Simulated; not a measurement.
A self-consistent single point of CrBrO (Pmm2, 6 atoms in the cell) with the unnamed code.

Method of the run: PBEsol+U, default PAW files made with PBE (plane waves; the unnamed code).

```
CELL_PARAMETERS angstrom
      3.36944     0.00000     0.00000
      0.00000     3.96850     0.00000
      0.00000     0.00000     8.91362
ATOMIC_POSITIONS crystal
  Cr 0.00000 0.00000 0.60014
  Cr 0.50000 0.50000 0.40547
  Br 0.00000 0.50000 0.19431
  Br 0.50000 0.00000 0.80569
  O  0.50000 0.00000 0.45432
  O  0.00000 0.50000 0.54568
```
Moments meant for the start (each program seeds them in its own way; μB, in the order of the atoms Cr Cr Br Br O O): 3.0 3.0 0.0 0.0 0.0 0.0.

Reference input (self-consistent single point, DFT, PBEsol+U, plane waves, default PAW files made with PBE): basis.ecutwfc = 420 eV; kpoints.mp_grid.grid = 5 4 2; hamiltonian.xc = pbesol; hamiltonian.pseudopotentials = {kind: paw} (the program's default PAW files); hamiltonian.hubbard.sites = [{species: Cr, l: d, u_eff: 3.7}] eV; magnetization.spin_polarized = true; scf.occupations.method = fermi_dirac; scf.occupations.width = 0.02 eV. This run's input differs from it in these lines:

Unnamed-code input:
```diff
@@ -15,3 +15,3 @@
 kpoints:
-  mp_grid: { grid: [5, 4, 2] }
+  mp_grid: { grid: [6, 5, 2], shift: [0.5, 0.5, 0.5] }
 hamiltonian:
```

The program printed (abridged):

```
SCF iter   1: F=—  HF=-13289.341258 eV  |F-HF|=—  |Δ(HF+E_count)|=         —  Δρ=3.30e-2 (↑3.30e-2 ↓2.23e-2)  dr2=1.26e0  dr2_m=5.19e-1  M=6.000 μB ∫|m|=7.412 μB  β_m=1.00  ethr=2.26e-3  ⟨swp⟩=1.0  Hψ=3530  notcnv=0
all-band conjugate gradients solve this SCF's bands
preconditioner: auto → Resta (q_TF=auto, 2.391 Å⁻¹)
spin=Collinear: Resta preconditioning applied to the charge; magnetization (m = ρ↑ − ρ↓) channel mixes plain (no charge-response kernel on spin).
   [... lines left out ...]
Mixer restart at iter 21: flushing history
SCF iter  22: F=-13291.766812 eV  HF=-13291.766814 eV  |F-HF|=1.57e-6  |Δ(HF+E_count)|=   2.73e-7  Δρ=2.16e-5 (↑2.16e-5 ↓1.03e-5)  dr2=1.64e-6  dr2_m=4.18e-8  M=6.000 μB ∫|m|=6.987 μB  β_m=1.00  ethr=1.19e-10  ⟨swp⟩=2.6  Hψ=1193  notcnv=0  κ⁻¹=1.0e0(r=1)
SCF iter  23: F=-13291.766814 eV  HF=-13291.766814 eV  |F-HF|=4.16e-9  |Δ(HF+E_count)|=   2.82e-7  Δρ=1.13e-6 (↑1.13e-6 ↓6.98e-7)  dr2=6.31e-9  dr2_m=1.20e-10  M=6.000 μB ∫|m|=6.987 μB  ethr=1.19e-10  ⟨swp⟩=2.6  Hψ=2215  notcnv=0
SCF 1 converged in 23 iterations: F = -13291.766814 eV  dr2 = 6.31e-9
an eigenvalue changed by more than its tolerance at an iteration that met the thresholds in force, so the SCF went on 2 times, its first undamped step at …
Magnetization: 6.0000 μB (30.0000 up, 24.0000 down)
Absolute magnetization: 6.9835 μB (∫|ρ↑−ρ↓|, with the PAW one-centre terms)
Spin contamination: 0.1765 ħ² per cell (⟨S²⟩ above its minimum at these occupations)
Per-site moments (μB) at R_I (Å): [(2.628011045323593, 0.8426411832367935), (2.608857658209026, 0.8379798566984707), (-0.08677210861991468, 1.0419982057624995), (-0.07949669673460244, 1.0267234571120356), (-0.1175946827757677, 0.8379798566984707), [...]
Free energy (F): -13291.766814 eV
Internal energy: -13291.766814 eV  (E = F + TS)
   [... lines left out ...]
Fermi energy:    5.292593 eV
   [... lines left out ...]
--- Stress (GPa, compression-positive) ---
       -6.023196       0.000000      -0.000000
        0.000000      -6.676132       0.000000
       -0.000000       0.000000      -4.761919
  P = ⅓ Tr σ = -5.8204 GPa (-58.204 kbar)
  The stress holds the Pulay correction. Without it, at fixed plane waves, as pw.x and ABINIT print it: P = -6.0700 GPa
Occupation matrices written to occupation_matrices
```

The run converged in 23 iterations. 

The starting cell comes from a database of computed structures (which also holds hypothetical and non-ambient phases and stackings), without a prior relaxation at this level. Its lattice was rescaled by up to half a per cent. One atom was moved a little off its site on purpose. The magnetic order is the one reached from the typed start; others were not searched systematically. With U or open f shells several self-consistent states can exist. Forces in this geometry exceed 1 eV/Å. The unnamed code's pressure includes its estimate of the finite-basis (Pulay) stress.

These are the values that this program gave, and no reference: magnets with a U can end in a higher state.
